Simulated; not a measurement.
Functionals compared on OH on the 1x1 (0001) surface of hcp Co, ferromagnetic, one in a 2x2 cell, started at the site 'bridge Co-Co (span 2.5 Å)', in the program (plane waves, PAW). The structure was relaxed with PBE; the other rows are single points on it, each with its references at the same level. Cutoff 420 eV.

Model: 18-atom slab, 6.0 Å thick at the start under the adsorbate (thin: gaps and levels are the slab's own), 7x7x1 mesh, Fermi-Dirac 0.1 eV, dipole correction, 8 atoms held, the rest relaxed; symmetry of the start imposed; spin-polarised, no spin-orbit, no U, no dispersion correction. At the end it is bonded to 3 Co. In PBE it is, or lies within 0.03 eV of, the lowest of the starts that converged. These notes are the PBE run's. RPBE: The program's check for a lower electronic state was not made. Adsorption energies are against H2O(g) − ½ H2(g). A negative adsorption energy means that the adsorbate is more stable on the surface than in its reference.

```csv
functional,adsorption energy (eV),work function of the top face (eV),change of the work function (eV),magnetic moment of the cell (μB),rough cost of the single point
PBE,-0.22,3.00,-1.98,27.07,–
RPBE,?,?,?,27.25,around 14 core-minutes (rough)
```

Task: What belongs in the gaps?

Result: 
- RPBE, adsorption energy (eV): 0.04
- RPBE, work function of the top face (eV): 2.88
- RPBE, change of the work function (eV): -1.92

The program is a first-principles code.
